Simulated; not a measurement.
The parent structure is SiO₂ in the rutile structure (space group P4_2/mnm, No. 136; a = 4.155 Å, c = 2.661 Å).

Method: LDA (PAW; 420 eV plane waves; no SOC).

Before the change:

The width of the top valence band is 2.76 eV. The pressure comes out as -0.01 GPa and the band gap is 5.81 eV.

Now apply this change: the cell is scaled by 1.0240 in all directions, atoms relaxed at fixed cell.

Question: Estimate the effect on the largest internal atomic displacement, width of the top valence band, pressure and band gap.

Answer: The largest internal atomic displacement is 0.016 Å; the width of the top valence band falls by 0.23 eV to 2.53 eV; the pressure (mean of the normal stresses, compression positive) falls by 19.39 GPa, from -0.01 GPa to -19.40 GPa; the band gap drops by 1.15 eV, from 5.81 eV to 4.66 eV.

The scaled cell carries an imposed strain; the parent is relaxed. Whether the scaled cell is dynamically stable was not tested.
